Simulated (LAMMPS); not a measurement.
An MD run on a melt of Cu (fcc) with 90 % of Cu sites Ni, 2048 atoms, cooled from 2370 K to 300 K at 1e+14 K/s, at zero pressure.

Computed with classical MD, pair style eam, the elements' _smf7.eam files (smf7); code LAMMPS.

```csv
r (Å),"g(r), Cu-Ni","g(r), Ni-Ni","g(r), Cu-Cu"
2.100,0.000,0.000,0.000
2.140,0.000,0.001,0.000
2.180,0.002,0.020,0.028
2.220,0.040,0.134,0.189
2.260,0.161,0.551,0.469
2.300,0.556,1.53,1.06
2.340,1.46,2.94,2.45
2.380,2.46,4.22,3.59
2.420,3.60,5.07,4.25
2.460,4.21,5.20,4.64
2.500,4.34,4.71,5.32
2.540,4.16,4.15,5.46
2.580,3.85,3.27,4.14
2.620,3.14,2.56,3.95
2.660,2.72,1.97,3.10
2.700,2.06,1.49,2.54
2.740,1.70,1.20,2.18
2.780,1.39,0.938,1.81
2.820,1.16,0.766,1.34
2.860,0.951,0.616,0.992
2.900,0.810,0.510,0.854
2.940,0.659,0.466,0.939
2.980,0.564,0.397,0.674
3.020,0.546,0.384,0.613
3.060,0.480,0.349,0.597
3.100,0.410,0.342,0.457
3.140,0.378,0.306,0.607
3.180,0.383,0.322,0.395
3.220,0.348,0.317,0.500
3.260,0.355,0.323,0.363
3.300,0.357,0.330,0.330
3.340,0.359,0.340,0.501
3.380,0.353,0.353,0.571
3.420,0.346,0.376,0.546
3.460,0.387,0.404,0.500
3.500,0.389,0.440,0.641
3.540,0.417,0.460,0.531
3.580,0.445,0.473,0.426
3.620,0.422,0.490,0.457
3.660,0.480,0.518,0.467
3.700,0.493,0.546,0.525
3.740,0.561,0.581,0.437
3.780,0.560,0.604,0.531
3.820,0.647,0.670,0.474
3.860,0.659,0.731,0.446
3.900,0.714,0.809,0.525
3.940,0.772,0.880,0.566
3.980,0.812,0.999,0.647
4.020,0.927,1.08,0.798
4.060,1.00,1.19,0.775
4.100,1.11,1.29,0.950
4.140,1.20,1.35,1.02
4.180,1.28,1.43,1.10
4.220,1.39,1.48,1.21
4.260,1.42,1.52,1.35
4.300,1.46,1.54,1.37
4.340,1.50,1.52,1.50
4.380,1.51,1.49,1.41
4.420,1.54,1.45,1.55
4.460,1.51,1.42,1.65
4.500,1.53,1.35,1.50
4.540,1.41,1.30,1.44
4.580,1.40,1.28,1.46
4.620,1.31,1.27,1.25
4.660,1.32,1.27,1.30
4.700,1.33,1.29,1.35
4.740,1.31,1.32,1.27
4.780,1.35,1.32,1.25
4.820,1.30,1.32,1.21
4.860,1.29,1.30,1.04
4.900,1.25,1.28,1.09
4.940,1.28,1.23,1.06
4.980,1.21,1.17,1.12
5.020,1.17,1.07,1.02
5.060,1.08,0.996,1.10
5.100,1.00,0.917,1.07
5.140,0.924,0.832,0.992
5.180,0.873,0.776,0.863
5.220,0.817,0.720,0.864
5.260,0.776,0.666,0.793
5.300,0.721,0.630,0.819
5.340,0.673,0.597,0.644
5.380,0.643,0.573,0.666
5.420,0.629,0.566,0.652
5.460,0.604,0.560,0.643
5.500,0.606,0.578,0.572
5.540,0.572,0.583,0.520
5.580,0.604,0.604,0.620
5.620,0.613,0.626,0.573
5.660,0.622,0.653,0.681
5.700,0.637,0.688,0.577
5.740,0.671,0.714,0.565
5.780,0.710,0.766,0.617
5.820,0.770,0.801,0.750
5.860,0.810,0.860,0.798
5.900,0.831,0.907,0.787
5.940,0.858,0.949,0.811
5.980,0.912,1.00,0.785
6.020,0.974,1.05,0.811
6.060,1.03,1.11,0.964
6.100,1.06,1.15,1.01
6.140,1.12,1.18,1.10
```

Read from the full data:
- state found: mostly glassy, with about 19 % of atoms in solid-like surroundings (g(r) shows no fcc second-neighbour peak near 3.5 Å)
- first peak of g(r), Cu-Ni: 2.51 Å, height 4.3
- coordination number of Cu by Ni: 11.7 (counted to 3.30 Å)
- coordination number of Ni by Cu: 1.29 (counted to 3.30 Å)
- first peak of g(r), Ni-Ni: 2.46 Å, height 5.2

Caution: the cell keeps the atom count and shape of the starting crystal, which eases freezing.
